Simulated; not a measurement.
Take Ta in the bcc (W type) structure (space group Im-3m, No. 229; a = 3.321 Å; relaxed with 0.1 eV smearing) as the base. Axes: x, y, z lie along the cube axes.

(Cell as relaxed with PBE.)

Levels (PAW, earlier PAW set): PBE (420 eV, spin-orbit coupling left out); r2SCAN (500 eV, no spin-orbit coupling).

Each level relaxes its own structure.

```tsv
base	PBE	r2SCAN
volume per atom	18.31 Å³	18.07 Å³
lattice parameter a	3.321 Å	3.306 Å
band gap	zero	zero
```

The change: tensile biaxial strain of 1.32 % in the plane normal to [001], as in epitaxy on a mismatched substrate; the out-of-plane cell vector and the atoms relax.

| quantity | PBE | r2SCAN |
|---|---|---|
| volume per atom | 18.50 Å³ | 18.26 Å³ |
| mean in-plane stress (compression positive) | -2.8 GPa | -2.9 GPa |

PBE's volume per atom lies 0.24 Å³ above r2SCAN's (1.3 %); PBE's in-plane stress lies 0.1 GPa above r2SCAN's. Neither level is exact; r2SCAN is the comparison here, not a measurement.

Whether these cells are dynamically stable was not tested. The final runs are not spin-polarised.
